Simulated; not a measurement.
Consider a 32-atom cell of (Ru,Co) started in the hexagonal close-packed structure, site fractions Ru 0.250, Co 0.750, short-range order 0.00 among the nearest mixed sites of the first mixed sublattice (0 is random, a negative value favours unlike neighbours), space group P1 at the end. Its start:

```
CELL_PARAMETERS angstrom
      1.27701    -6.63079    -4.10973
     -1.27634     6.62989    -4.10806
      6.38357     2.21066     4.10862
ATOMIC_POSITIONS crystal
  Co 0.55253 0.38540 0.17583
  Ru 0.28766 0.49215 0.05031
  Co 0.79725 0.01050 0.04452
  Co 0.28497 0.99477 0.53749
  Co 0.54112 0.62735 0.41442
  Co 0.02808 0.11873 0.40506
  Co 0.28989 0.75732 0.29373
  Co 0.78530 0.24707 0.28562
  Co 0.04218 0.87441 0.17469
  Co 0.54966 0.12551 0.92020
  Co 0.29642 0.24353 0.79125
  Co 0.53717 0.87558 0.66107
  Ru 0.03651 0.36180 0.65160
  Co 0.78559 0.50051 0.53104
  Co 0.04910 0.62973 0.93014
  Ru 0.80383 0.74860 0.79222
  Co 0.46408 0.12489 0.33437
  Co 0.19993 0.24335 0.20861
  Co 0.71496 0.75344 0.21291
  Ru 0.19734 0.75076 0.70299
  Ru 0.44071 0.36292 0.56938
  Co 0.95531 0.88275 0.57476
  Co 0.20604 0.50300 0.44344
  Co 0.69608 0.98719 0.45000
  Co 0.95592 0.62247 0.33059
  Co 0.46690 0.87740 0.09330
  Ru 0.22679 0.01582 0.97407
  Ru 0.47189 0.63511 0.84386
  Co 0.95194 0.11780 0.82901
  Ru 0.71423 0.25524 0.71434
  Co 0.95801 0.37724 0.08963
  Co 0.71259 0.49763 0.96956
```
Starting moments (μB, in the order of the record's atoms Co Ru Co Co Co Co Co Co Co Co Co Co Ru Co Co Ru Co Co Co Ru Ru Co Co Co Co Co Ru Ru Co Ru Co Co): 1.7 0.0 1.7 1.7 1.7 1.7 1.7 1.7 1.7 1.7 1.7 1.7 0.0 1.7 1.7 0.0 1.7 1.7 1.7 0.0 0.0 1.7 1.7 1.7 1.7 1.7 0.0 0.0 1.7 0.0 1.7 1.7.

Calculation: PBE (plane waves to 420 eV, PAW). Scalar-relativistic, without spin–orbit coupling. Its k-point mesh 5×5×5, Fermi–Dirac width 0.05 eV.

### Question
Atoms and cell are relaxed from this start, with the moments free to change. Predict the cell's total magnetization and the range of site moments on Co and on Ru.

### Answer
The alloy stays ferromagnetic, with a total magnetization of 33.9 μB per 32-atom cell. The Co moments range from 1.12 to 1.68 μB, depending on the site. The Ru atoms carry almost none, from −0.08 to 0.13 μB.
